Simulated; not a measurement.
A calculation on LaBr3 (P6₃/m, No. 176) returned lattice constant a 7.733 Å, lattice parameter c 4.439 Å.

### Question
Which level of theory produced these numbers?
A) PBE
B) PBE0
C) PBEsol-D3(BJ)
D) rVV10

### Answer
C, PBEsol-D3(BJ)

The others give: PBE0 8.067 Å, 4.506 Å; rVV10 8.012 Å, 4.552 Å; PBE 8.145 Å, 4.501 Å.

Unless a cell is named, each level is at its own relaxed cell (PBE 32.32, PBE0 31.74, PBEsol-D3(BJ) 28.73, rVV10 31.63 Å³/atom).

The program's density-functional and Hartree–Fock values are scalar-relativistic unless marked +SOC, with PAW data made under PBE.
